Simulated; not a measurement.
Start from NaI in the rock salt structure (space group Fm-3m, No. 225; a = 6.528 Å). Axes: x, y, z lie along the cube axes.

All numbers come from PBE, scalar-relativistic without spin-orbit coupling.

Modification: the cell is compressed by 2.50 % along z with no lateral relaxation; the atoms relax in the strained cell.

Question: Predict the stress tensor and what it implies for the stiffness.

Answer: Stress of the strained cell less that of the base (GPa, compression positive):
```
   0.21    0.00    0.00
   0.00    0.21    0.00
   0.00    0.00    0.88
```

Then −Δσ_ii/ε with ε = -0.0250 gives secant stiffness values (nonlinear terms included at this strain): C33 ≈ 35 GPa.

Stability against distortions was not tested.
